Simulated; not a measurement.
The parent structure is MoTe2 in the 2H-MoS2 type structure (space group P6_3/mmc, No. 194; a = 3.434 Å, c = 13.330 Å; layered, stacked along the Cartesian z axis). Axes: x lies along a and z along c of the hexagonal cell.

Perturbation: uniaxial strain ε_xx = +3.05 %, all other strain components held at zero, atoms relaxed at fixed cell.

Levels (PAW): PBEsol-D3(BJ) (420 eV, without spin-orbit coupling); r2SCAN (500 eV, scalar-relativistic without spin-orbit coupling); HSE06 (420 eV, without spin-orbit coupling).

One geometry, relaxed with PBEsol-D3(BJ), under each level:

| level | band gap | lowest conduction level above the VBM at special points |
|---|---|---|
| PBEsol-D3(BJ) | 0.31 eV | Σ₀ 0.58 eV; C₀ 0.58 eV; A₀ 0.71 eV; E₀ 0.71 eV |
| r2SCAN | 0.52 eV | Σ₀ 0.81 eV; C₀ 0.81 eV; A₀ 0.89 eV; E₀ 0.89 eV |
| HSE06 | [?] | [?] |

Task: Give the withheld HSE06 results.

Result: 
- HSE06, band gap: 0.79 eV
- HSE06, lowest conduction level above the VBM at special points: Σ₀ 1.09 eV; C₀ 1.09 eV; A₀ 1.22 eV; Γ 3.14 eV

Single points use the geometry relaxed with PBEsol-D3(BJ). The hybrid gap comes from the SCF mesh plus the semilocal run's edge points and a few special points and is an upper bound. With Te present, leaving out spin-orbit coupling can change the band edges. No phonon test of stability was made. The program warned that a D3 coordination switch lies within reach, so dispersion energies are less smooth here. k-point labels follow each cell's own Brillouin zone.
